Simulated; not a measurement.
The starting structures come from a database of crystals and need not be the phases stable at ambient conditions.

 Where the default PAW files enter, the runs use the earlier of the program's two default sets.

Input:

```yaml
crystal:
  lattice:
    - [3.37770, 0.00000, 0.00000]
    - [0.00000, 5.39653, 0.00000]
    - [0.00000, 0.00000, 4.42562]
  atoms:
    - { symbol: Fe, position: [0.50000, 0.50000, 0.50000] }
    - { symbol: Fe, position: [0.00000, 0.00000, 0.00000] }
    - { symbol: S, position: [0.50000, 0.87818, 0.29959] }
    - { symbol: S, position: [0.50000, 0.12182, 0.70041] }
    - { symbol: S, position: [0.00000, 0.62182, 0.79959] }
    - { symbol: S, position: [0.00000, 0.37818, 0.20041] }
```

Space group of this cell: Pnnm. The cell is taken as given; by PBEsol its mean pressure is -5.9 GPa.

The numbers are results of PBEsol (plane waves, PAW), not measurements.

The current runs along the normal of the first two printed vectors; no spin-orbit coupling. Scaled by the factor s: the length along the current (ions clamped). Meshes 10×6×8 and 10×6 across the current in all rows.

| s | mean pressure (GPa) | band gap on the mesh (eV) |
|---|---|---|
| 0.97 | -1.2 | ? |
| 1.00 | -5.9 | 0.82 |
| 1.03 | -9.7 | 0.63 |

Task: Take the slope of the band gap against ln s from the two given rows, extrapolate to s = 0.97, and say what the run there gives.

Result: Slope = (0.63 − 0.82) / ln 1.03 = -6.43 eV. The line gives 0.82 + (-6.43) × ln 0.97 = 1.02 eV. The run gives 0.99 eV, so the line holds here: the small difference is within the rounding of the gaps and the error of the k-mesh, and shows no curvature.
